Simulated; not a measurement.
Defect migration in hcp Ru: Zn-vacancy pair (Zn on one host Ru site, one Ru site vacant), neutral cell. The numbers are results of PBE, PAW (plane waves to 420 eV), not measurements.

Cell of 36 host sites held at the relaxed PBE lattice; a 2×2×2 k-point mesh shifted by half a step along c; Fermi-Dirac width 0.10 eV, spin-restricted; finite-size errors left in. Energies are static. Forms of the defect that were not tried may lie lower.

Barriers: single points on a 4×4×4 k-point mesh shifted by half a step along c at the bands' geometries.

The step: direct exchange of Zn with the vacancy (Zn-vacancy distance between ideal sites 2.66 Å throughout). Atoms about the jump, Cartesian Å from the middle of the jump, before and after:

```csv
atom,x0,y0,z0,x1,y1,z1
Zn1,0.64,0.37,-1.00,-0.64,-0.37,1.00
Ru2,-2.06,0.38,-1.07,-2.06,0.39,-1.11
Ru3,0.69,1.98,1.11,0.70,1.98,1.07
Ru4,-0.70,-1.98,-1.07,-0.69,-1.98,-1.11
Ru5,2.06,-0.39,1.11,2.06,-0.38,1.07
Ru6,-0.70,2.77,-1.08,-0.69,2.76,-1.08
Ru7,-2.05,1.98,1.08,-2.04,1.99,1.08
Ru8,2.04,-1.99,-1.08,2.05,-1.98,-1.08
Ru9,0.69,-2.76,1.08,0.70,-2.77,1.08
Ru10,-0.67,-0.39,-3.24,-0.66,-0.38,-3.21
Ru11,0.66,0.38,3.21,0.67,0.39,3.24
Ru12,-3.42,-0.41,1.08,-3.44,-0.41,1.07
Ru13,2.07,2.77,-1.07,2.06,2.76,-1.08
Ru14,3.44,0.41,-1.07,3.42,0.41,-1.08
Ru15,-2.06,-2.76,1.08,-2.07,-2.77,1.07
Ru16,0.69,1.95,-3.25,0.69,1.93,-3.21
Ru17,-2.02,0.37,3.21,-2.04,0.38,3.25
Ru18,2.04,-0.38,-3.25,2.02,-0.37,-3.21
Ru19,-0.69,-1.93,3.21,-0.69,-1.95,3.25
```

### Question
Predict the transition state.

### Answer

| atom | x | y | z |
|---|---|---|---|
| Zn1 | 0.00 | 0.00 | -0.01 |
| Ru2 | -2.15 | 0.40 | -1.15 |
| Ru3 | 0.73 | 2.06 | 1.13 |
| Ru4 | -0.73 | -2.06 | -1.15 |
| Ru5 | 2.15 | -0.40 | 1.13 |
| Ru6 | -0.70 | 2.75 | -1.10 |
| Ru7 | -2.03 | 1.98 | 1.08 |
| Ru8 | 2.03 | -1.98 | -1.10 |
| Ru9 | 0.70 | -2.75 | 1.08 |
| Ru10 | -0.67 | -0.39 | -3.22 |
| Ru11 | 0.67 | 0.39 | 3.20 |
| Ru12 | -3.40 | -0.39 | 1.06 |
| Ru13 | 2.04 | 2.74 | -1.08 |
| Ru14 | 3.39 | 0.39 | -1.08 |
| Ru15 | -2.04 | -2.74 | 1.06 |
| Ru16 | 0.68 | 1.92 | -3.23 |
| Ru17 | -2.01 | 0.37 | 3.21 |
| Ru18 | 2.00 | -0.37 | -3.23 |
| Ru19 | -0.69 | -1.92 | 3.21 |
It lies 0.83 eV above the start and 0.83 eV above the end. The saddle point's order was not checked, and it lies on a symmetry element of the cell, where a band can be held.
